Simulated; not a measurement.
A geometry from early in the relaxation of a constructed model of the (111) surface of fcc Ir, a layer of Sn in place of the second plane (bottom of the slab: a bare face, its two planes held).

```
CELL_PARAMETERS angstrom
      2.73720     0.00000     0.00000
     -1.36860     2.37048     0.00000
      0.00000     0.00000    27.50000
ATOMIC_POSITIONS crystal
  Ir 0.33333 0.66667 0.29726
  Ir 0.66667 0.33333 0.37853
  Ir 0.00000 0.00000 0.45637
  Ir 0.33333 0.66667 0.54167
  Sn 0.66667 0.33333 0.62897
  Ir 0.00000 0.00000 0.70950
```

Slab: 6 atoms, 11.2 Å thick at the start with caps and adatoms (thin: gaps and levels are the slab's own); k 16x16x1, smearing 0.1 eV, dipole-corrected; one frame; held to the start's symmetry, so lower structures may exist; no spin, no spin-orbit, no U.

Which of the free atoms feel forces over three tenths of the largest in PBE, and what are they? Held atoms (counted from 1): 1, 2.



```json
[
 {"atom": "Ir3", "Fx (eV/Å)": "0.00", "Fy": "0.00", "Fz": "0.95"},
 {"atom": "Sn5", "Fx (eV/Å)": "0.00", "Fy": "0.00", "Fz": "-0.48"},
 {"atom": "Ir4", "Fx (eV/Å)": "0.00", "Fy": "0.00", "Fz": "-0.37"},
 {"atom": "Ir6", "Fx (eV/Å)": "0.00", "Fy": "0.00", "Fz": "0.34"}
]
```
